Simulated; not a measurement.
A periodic model of amorphous Si20O30C10H20:

```xyz
80
Lattice="11.1351 -0.0127 0.1919 -0.0108 9.5349 -0.6318 0.1922 -0.6327 11.5988" Properties=species:S:1:pos:R:3 pbc="T T T"
Si     9.5640     7.1853    11.1577
Si     6.9164     0.6031     4.1669
Si     4.0557     5.3612     3.6474
Si     8.8797     5.6873     6.2218
Si     2.8222     8.3288     0.5651
Si     1.5526     8.7524     2.6263
Si     3.0093     5.6450     0.5855
Si    10.8940     5.0329     0.2646
Si     9.2411     2.5949     5.2626
Si    11.0953     9.0505     0.5266
Si     7.3450     8.8401     0.5512
Si     2.5490     7.4085     5.0311
Si    10.6322     2.3095     8.1434
Si     7.4590     2.5516     0.2746
Si     5.3973     7.8396     5.0524
Si     5.8977     5.1116     6.0189
Si     4.8028     2.6976     4.7465
Si     5.0285     0.4589    11.6059
Si     4.3312     6.9402     7.6103
Si     9.2815     1.4615     2.4258
O      6.8431     5.7962     3.6873
O      7.3250     5.5101     6.7171
O      9.0587     7.2324     5.6716
O      1.3587     5.4321     0.2373
O      2.8516     5.8305     4.7075
O     10.5223     1.0588     1.4181
O      3.8655     8.3274     4.6066
O      0.6259     3.4512     7.5666
O      4.1215     3.7146     3.6614
O      4.5852     0.2370    10.0108
O      6.0518     3.4811     0.5735
O      5.6994     1.6132     3.8364
O      0.0888     8.4673     1.8848
O      4.0319    -0.0463     0.9106
O      5.3365     7.9424     6.7271
O      6.4899     8.9742     4.5646
O     10.8827     3.2590    10.6468
O      1.3455     7.9691     4.0800
O      7.3167    -0.3196    10.2177
O      9.3139     7.2813     9.5166
O      3.4701     5.8062     2.1701
O      5.8985     3.4887     5.6994
O      8.4072     2.6254     1.6381
O      1.5699     7.5979     7.7200
O      4.7375     5.3944     7.1890
O      1.4947     8.9675    -0.2917
O      9.8716     6.2687    -0.1254
O      9.9073     1.9380     3.8978
O      9.6327     2.1046     6.7644
O      9.8977     5.4568     7.5081
C      4.7715     3.0316     0.3030
C      8.0649     0.0905     2.8213
C      9.1725     4.3944     4.9265
C      8.4550     2.8307    10.3470
C      3.5289     1.9204     5.8280
C      3.6831     3.8559     0.1549
C      5.6846     6.0690     4.3731
C      2.5101     7.3868     6.9678
C      6.9557     0.1318    11.5793
C      9.8597     2.7872     9.8396
H      8.6078     8.7949     2.6705
H      3.0161     2.7207     6.3814
H      0.1955     1.0165     8.0665
H      2.7771     1.3706     5.2526
H      2.7852     3.2841    -0.1221
H      1.6991     0.6766     3.5669
H      4.2449     1.0308     9.5685
H      7.7740     2.5838     9.5167
H      0.2067     4.3417     7.4963
H      8.5901     7.9241     9.3094
H      9.7821     6.1182     8.2366
H      8.2076     3.8724    10.6328
H      6.5058    -0.3048     9.6654
H      7.8231     1.6820     5.1266
H      8.3410     4.6237     4.2094
H      4.4895     7.1198     9.0735
H     10.4604     4.4824     1.5595
H      3.9833     1.2308     6.5499
H      9.9704     7.5620     5.6436
H     10.1096     4.5724     4.3716
```

All values below come from PBE, scalar-relativistic without spin-orbit coupling (plane waves to 420 eV, PAW). In the spin-polarised cell the level spacing at the Fermi energy can part levels of unlike spin.

A CHGNet melt-quench gave the starting glass, which DFT then relaxed. O atoms were pushed apart under 1.9 Å during the dynamics, to hinder bonds among them. The hot cell started wider than the set density and was brought back towards it in steps. It is the lowest in DFT energy of 2 quenches. It is a model cell: composition and starting density were chosen by hand, and all elements were melted together. No dispersion term was used. Its density started from a set value of 1.60 and ended at 1.60 g/cm³. Cooling (nominally 340 K/ps over its main leg) ran many orders faster than in experiment, which tends to leave more defects and strain. Values belong to this one cell and scatter from quench to quench. The volume was held where the preparation left it and the shape relaxed, at a PBE pressure of -1.6 GPa (tension). Stress components on the final sampling reach 1.6 GPa. On a 2×2×2 Γ-centred mesh force components of up to 0.21 eV/Å stay, since the relaxation ran on the zone centre alone.

Neighbours within Si-Si 2.60 Å, Si-O 1.92 Å, Si-C 2.19 Å, Si-H 1.76 Å, O-O 1.58 Å, O-C 1.66 Å, O-H 1.22 Å, C-C 1.78 Å, C-H 1.32 Å, H-H 0.90 Å count as bonded. Two cations that share two anions don't count as bonded, nor two that share one unless they lie closer than Si-Si 2.38 Å, Si-C 2.00 Å, C-C 1.63 Å.

Problem. Give the coordination numbers, mean bond lengths and angles.

Solution. 
| Item | Value |
|---|---|
| Mean coordination of Si | 3.85 (3 with 3, 17 with 4) |
| Mean coordination of O | 1.93 (2 with 1, 28 with 2) |
| Mean coordination of C | 3.60 (4 with 3, 6 with 4) |
| Mean coordination of H | 1.05 (19 with 1, 1 with 2) |
| Mean Si-O bond | 1.660 Å (spread 0.022 Å, 47 counted) |
| Mean Si-C bond | 1.919 Å (spread 0.048 Å, 18 counted) |
| Mean C-H bond | 1.104 Å (spread 0.008 Å, 9 counted) |
| Mean Si-Si bond | 2.421 Å (spread 0.066 Å, 3 counted) |
| Bond angle at Si | mean 108.9°, spread 7.1° |
| Bond angle at O | mean 129.9°, spread 16.3° |
| Bond angle at C | mean 111.9°, spread 9.4° |

Problem. Which atoms depart from the most common coordination of their element?

Solution. Si5 has 3 (O34 1.69 Å, O46 1.70 Å, Si6 2.46 Å; Si7 at 2.69 Å just beyond); Si7 has 3 (O41 1.66 Å, O24 1.70 Å, C56 1.96 Å; Si5 at 2.69 Å just beyond); Si11 has 3 (C52 1.95 Å, C59 1.98 Å, Si1 2.48 Å); O21 has 1 (C57 1.37 Å); O44 has 1 (C58 1.22 Å); C51 has 3 (C56 1.37 Å, O31 1.38 Å, Si18 1.96 Å); C56 has 3 (H65 1.10 Å, C51 1.37 Å, Si7 1.96 Å); C58 has 3 (O44 1.22 Å, Si12 1.94 Å, Si19 1.98 Å); C60 has 3 (O37 1.39 Å, C54 1.49 Å, Si13 1.92 Å); H74 has 2 (Si9 1.69 Å, Si2 1.71 Å).
